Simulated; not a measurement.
Consider this model of liquid or glassy (it is in mid-quench) Si$_{24}$O$_{48}$Mo. The frame is taken from the quench, at a set temperature of 2537 K (mean kinetic temperature of the ramp that ends there 2850 K), run with the CHGNet potential and a short-range wall. O atoms were pushed apart under 1.9 Å during the dynamics, to hinder bonds among them. The volume is set by the preparation, not predicted. It is a model cell: composition and starting density were chosen by hand, and all elements were melted together. Formal charges leave 6 electrons over. Levels lie close to the Fermi energy in this frame, and no moments were tried. The stretch lasted under a few ps.

```
CELL_PARAMETERS angstrom
     10.33714     0.00000     0.00000
      0.00000    10.33714     0.00000
      0.00000     0.00000    10.33714
ATOMIC_POSITIONS crystal
  Si 0.62801 0.58598 0.84151
  Si 0.63563 0.03576 0.35568
  Si 0.33575 0.72836 0.48208
  Si 0.17056 0.51569 0.39174
  Si 0.95829 0.98852 0.76418
  Si 0.30978 0.30253 0.94646
  Si 0.00515 0.72397 0.26423
  Si 0.57103 0.39288 0.04924
  Si 0.28013 0.30026 0.51411
  Si 0.13285 0.97574 0.24180
  Si 0.57248 0.16746 0.89673
  Si 0.87995 0.09103 0.21419
  Si 0.15432 0.44035 0.69418
  Si 0.08349 0.12946 0.01639
  Si 0.15539 0.80952 0.67055
  Si 0.56205 0.66397 0.61075
  Si 0.37825 0.05953 0.37508
  Si 0.81551 0.66561 0.44312
  Si 0.59018 0.35746 0.56948
  Si 0.46263 0.76564 0.26737
  Si 0.69411 0.06707 0.63169
  Si 0.84803 0.84253 0.02942
  Si 0.60045 0.50785 0.31855
  Si 0.91946 0.61925 0.70471
  O  0.19182 0.23317 0.03204
  O  0.41824 0.75787 0.11311
  O  0.00274 0.03746 0.30746
  O  0.30404 0.66272 0.34962
  O  0.42005 0.22362 0.86377
  O  0.66113 0.28253 0.98141
  O  0.50065 0.11315 0.29523
  O  0.23987 0.40879 0.83874
  O  0.94902 0.19330 0.10735
  O  0.25160 0.04223 0.27455
  O  0.62036 0.39244 0.41229
  O  0.69258 0.78354 0.01232
  O  0.98521 0.76776 0.67986
  O  0.60029 0.90583 0.29510
  O  0.10368 0.82776 0.26899
  O  0.43987 0.29874 0.53696
  O  0.75449 0.55689 0.35503
  O  0.62733 0.08875 0.76930
  O  0.04153 0.52849 0.74869
  O  0.68405 0.24956 0.64516
  O  0.93325 0.88297 0.88704
  O  0.40690 0.64685 0.60000
  O  0.20613 0.79343 0.52098
  O  0.28460 0.16126 0.45879
  O  0.88992 0.79876 0.39093
  O  0.57432 0.72255 0.77682
  O  0.60022 0.42408 0.18553
  O  0.52342 0.04491 0.97908
  O  0.90067 0.58589 0.54862
  O  0.67231 0.75977 0.52373
  O  0.13487 0.98796 0.07482
  O  0.09838 0.96306 0.69574
  O  0.78466 0.59277 0.80201
  O  0.75906 0.13342 0.32930
  O  0.60766 0.51397 0.63365
  O  0.81046 0.96097 0.14406
  O  0.92180 0.74206 0.12559
  O  0.99949 0.11398 0.86288
  O  0.83347 0.98752 0.65122
  O  0.05161 0.57958 0.31404
  O  0.26197 0.38901 0.37274
  O  0.51514 0.62329 0.31462
  O  0.60454 0.02546 0.50947
  O  0.41273 0.37996 0.02456
  O  0.41541 0.86214 0.39342
  O  0.16850 0.49376 0.54346
  O  0.62947 0.55524 0.98749
  O  0.16658 0.28835 0.62323
  Mo 0.52817 0.85135 0.98442
```

Calculation: PBE, scalar-relativistic without spin-orbit coupling (plane waves to 420 eV, PAW). Sampling: the zone centre alone; Fermi-Dirac width 0.1 eV; no spin polarisation. One k-point is coarse where levels lie close to the Fermi energy, as here: forces can move by some tenths of an eV/Å on a denser mesh.

**Question.** What static pressure (without the ions' kinetic part) does the frame have on this sampling and cutoff?

**Answer.** 0.11 GPa

**Question.** List the forces that the calculation returns.

**Answer.** 
```tsv
atom	Fx	Fy	Fz
Si1	2.55	0.45	-2.57
Si2	-0.26	1.96	-1.85
Si3	0.76	2.20	0.50
Si4	2.83	1.16	-1.16
Si5	1.04	-0.56	1.29
Si6	-1.36	0.46	-3.81
Si7	-6.87	-0.56	0.36
Si8	-1.24	2.24	-5.67
Si9	1.63	0.44	-0.90
Si10	-7.04	-1.81	-3.70
Si11	-1.95	-0.49	-0.72
Si12	-0.23	-1.11	0.87
Si13	1.14	-2.87	2.59
Si14	-5.70	-2.20	-1.76
Si15	-2.33	0.70	3.03
Si16	3.43	2.76	1.13
Si17	-2.83	1.11	-0.51
Si18	-1.69	3.41	1.94
Si19	-0.19	-0.60	-1.68
Si20	1.47	2.15	-0.81
Si21	1.07	2.79	1.12
Si22	-0.80	1.88	0.03
Si23	6.69	-3.75	-1.23
Si24	-0.57	1.66	-0.19
O25	2.85	2.13	-1.07
O26	0.63	0.95	1.12
O27	-0.88	1.30	-0.87
O28	-2.66	-3.29	-1.31
O29	0.80	-1.00	-1.03
O30	-1.56	-1.69	-1.39
O31	0.01	0.72	1.14
O32	-0.57	-0.25	-1.12
O33	0.71	-1.60	0.33
O34	8.07	2.01	2.08
O35	-1.29	-2.77	3.98
O36	2.61	0.86	-0.64
O37	-0.12	-2.18	0.57
O38	0.34	-5.19	-3.04
O39	5.24	1.65	0.04
O40	1.02	2.26	2.54
O41	-0.56	0.84	-2.07
O42	-0.69	-1.61	2.36
O43	-1.19	-0.56	0.89
O44	-0.16	1.60	-3.11
O45	-2.74	-1.03	3.02
O46	-0.79	1.17	-1.72
O47	-2.09	1.33	0.25
O48	0.62	-4.74	-1.05
O49	1.18	-3.98	-2.08
O50	-0.92	-0.63	-1.38
O51	0.90	0.96	4.99
O52	0.25	-2.64	1.58
O53	-0.94	-0.76	0.73
O54	-0.78	-3.84	0.95
O55	-1.25	1.16	0.51
O56	0.63	0.20	-0.68
O57	2.97	0.34	-1.63
O58	1.57	-0.91	-1.85
O59	-0.05	-2.28	-0.13
O60	1.45	0.83	-1.77
O61	1.33	-1.70	0.51
O62	1.03	0.63	1.58
O63	-0.28	1.80	0.90
O64	-0.12	-0.29	-0.64
O65	-0.58	-0.24	-0.94
O66	-1.62	4.27	-0.30
O67	0.72	0.44	2.00
O68	2.22	2.38	3.18
O69	-2.38	-1.14	1.78
O70	-0.12	3.18	1.55
O71	-1.93	-3.51	2.99
O72	-0.01	1.26	1.51
Mo73	-0.45	2.14	0.45
```
(forces in eV/Å)
